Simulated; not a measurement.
Consider Mg$_{3}$Sb$_{2}$ (space group P-3m1, No. 164; a = 4.567 Å, c = 7.247 Å).

Perturbation: a negative pressure, −2 GPa.

Levels (PAW): r2SCAN (500 eV, no SOC); HSE06 (420 eV, spin-orbit coupling left out).

The geometry is relaxed with r2SCAN.

r2SCAN lowest conduction level above the VBM at special points: K 0.67 eV; L 0.86 eV; M 0.89 eV; Γ 1.58 eV

Task: What does HSE06 give at this geometry for the lowest conduction level above the VBM at special points?

Result: The lowest conduction level above the VBM at special points goes from K 0.67 eV; L 0.86 eV; M 0.89 eV; Γ 1.58 eV to K 0.74 eV; L 0.86 eV; M 0.93 eV; Γ 1.54 eV.

Single points use the geometry relaxed with r2SCAN. Their cutoffs differ, which shifts pressures a little. The hybrid gap comes from the SCF mesh plus the semilocal run's edge points and a few special points and is an upper bound. The levels and masses belong to the bands next to the band gap. Load acts through the strain it causes; cell and atoms are relaxed under it. Whether these cells are dynamically stable was not tested.
